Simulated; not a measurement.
A structure of Co-slab on cBN(111), H below, bare-slab (a run towards one local minimum of the spacing) (layers strained to one cell; started ferromagnetic) off equilibrium:

```
CELL_PARAMETERS angstrom
      2.54673     0.00000     0.00000
     -1.27336     2.20553     0.00000
      0.00000     0.00000    32.01300
ATOMIC_POSITIONS crystal
  N  0.33333 0.66667 0.31393
  B  0.66667 0.33333 0.33048
  N  0.66667 0.33333 0.37952
  B  0.00000 0.00000 0.39605
  N  0.00000 0.00000 0.44510
  B  0.33333 0.66667 0.46164
  H  0.33333 0.66667 0.28114
  Co 0.00000 0.00000 0.53192
  Co 0.33333 0.66667 0.59424
  Co 0.00000 0.00000 0.65656
  Co 0.33333 0.66667 0.71888
```
Starting moments (μB, in the order of the record's atoms N B N B N B H Co Co Co Co): 0.0 0.0 0.0 0.0 0.0 0.0 0.0 1.7 1.7 1.7 1.7.

All values below come from PBE+D3(BJ) (plane waves to 420 eV, PAW). Spin–orbit coupling is left out. Its k-point mesh 18×18×1, Fermi–Dirac width 0.05 eV. A dipole correction is on.

**Question.** What forces act on the atoms (eV/Å, in the order given)?

**Answer.** 
```
atom     Fx     Fy      Fz
----  -----  -----  ------
N1    0.000  0.000   0.466
B2    0.000  0.000   0.003
N3    0.000  0.000  -0.791
B4    0.000  0.000   0.532
N5    0.000  0.000  -0.145
B6    0.000  0.000   0.950
H7    0.000  0.000   0.149
Co8   0.000  0.000  -0.727
Co9   0.000  0.000  -0.430
Co10  0.000  0.000   0.501
Co11  0.000  0.000  -0.508
```
